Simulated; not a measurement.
**K2Se: energy against strain**

K2Se (antifluorite, Fm-3m, 36.721 Å³/atom and stress up to 0.01 GPa in the relaxed cell) under an equal strain ε in the (111) plane with the normal axis free, as in a coherent film. PBEsol in a plane-wave DFT program (PAW, default set), 420 eV, 8×8×8 Γ-centred mesh, Fermi-Dirac smearing 0.05 eV; ions are relaxed, or left where forces stay under 0.02 eV/Å, within the symmetry of each cell.

Here s stands for strain and y for E less E0.

```csv
strain (%),E less E0 (meV/atom)
-1.25,1.12
-0.83,0.50
-0.42,0.13
0.00,0.00
0.42,0.11
0.83,0.44
1.25,1.01
2.50,?
```

Taking a parabola for y over the 7 complete rows: Least squares gives y = 0.000 - 0.0403·s + 0.6817·s². Residuals (row less fit): 0.004, -0.003, -0.007, 0.000, 0.007, 0.004, -0.005; standard error 0.006 (degrees of freedom: 4). The quadratic coefficient over the volume, 0.6817 meV × 10⁴ × 0.1602 / 36.721 Å³, is the biaxial elastic modulus of this plane = 29.7 ± 0.2 GPa (± standard error of the fit, which holds the terms cut off).

### Question
Estimate the missing y (s = 2.50); what did the run itself give?

### Answer
y = 0.000 - 0.0403 × 2.50 + 0.6817 × 2.50² = 4.160 meV/atom. The calculation gives 4.01 meV/atom, 0.150 meV/atom below the prediction (3.7 % of the range of y in the table). The row lies outside the fitted rows, so this is an extrapolation. From the scatter of the fitted rows alone, a prediction at this place has a standard error of 0.024 meV/atom, so the miss is 6.2 times that.

A polynomial of degree 3 through the 12 other runs of the series gives 4.01 there, so most of the miss is curvature that the fit leaves out. The start is a measured cell from the literature; how it stands against other phases or cation orders wasn't checked. Rows are the converged runs of the series near zero and its far end, less any whose ions stayed unrelaxed beside relaxed ones; series whose fitted rows scatter by over a few per cent of the range, as at a crossing or softening among them, aren't shown in this form. Most that stay on the fit to the last digits aren't either.
